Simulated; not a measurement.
# InN: finite-temperature simulation (420 K)

System: InN (zinc blende; a metastable form), cell In32N32, with the crystal as the starting point [in the run: it stayed crystalline; mean temperature 403 K (target 420 K); density 6.55 g/cm³, volume +6 % from the start crystal's, whose lattice constant was set to 4.98 Å and not relaxed with PBE, so this isn't thermal expansion alone].

These are PBE (plane waves, PAW) values and carry that method's errors.

```json
{
  "number_of_atoms": "64",
  "time_step": "1.5 fs; target pressure 0 GPa",
  "sampled_time": "2.3 ps (NVE); in preparation the cell's shape was held",
  "plane_wave_cutoff": "420 eV",
  "k-points": "Γ only",
  "Fermi-Dirac width": "0.036 eV",
  "spin": "not polarised; no spin-orbit coupling"
}
```

```yaml
mean_temperature: 403 ± 1 K
mean_pressure: -0.20 GPa
volume_per_atom: 16.3 Å³
density: 6.55 g/cm³
first peak of g(In-In): 3.59 Å, height 9.4
first peak of g(In-N): 2.19 Å, height 12.7
first minimum of g(In-N): near 3.0 Å (within a stretch where g is nil)
first peak of g(N-N): 3.59 Å, height 9.7
coordination of In (bonds up to In-N 3.02 Å): 4.00 (4-fold 100 %)
coordination of N (bonds up to In-N 3.02 Å): 4.00 (4-fold 100 %)
In-N-In angle: mean 109°, spread 4°, most frequent near 110°
N-In-N angle: mean 109°, spread 4°, most frequent near 110°
state: no diffusion is seen within 2.3 ps, and the crystal keeps its order
mean vibrational (phonon) frequency: 8.8 THz
list of vibrational (phonon) peaks (above a quarter of the tallest; of peaks within two resolution widths the taller alone): 4.0, 14.1 THz (resolution 0.9 THz)
```

Preparation at the same level, by Langevin dynamics: warm 0.06 ps from 840 K down to 420 K; settle 0.49 ps at 420 K, volume free; hold 0.12 ps at 420 K. A crystal that survives a few picoseconds in a small periodic cell needn't be the stable phase at this temperature. Nuclei are classical, so zero-point motion is missing. On the run's last frame a denser k-mesh moved the forces by 0.024 eV/Å rms, the static pressure by -0.52 GPa and the free energy by -22 meV/atom, which is about how far such values are converged. Warnings of the run: stress scf threshold loose, symmetry auto disabled.

Averages come from a short run of a small periodic cell.
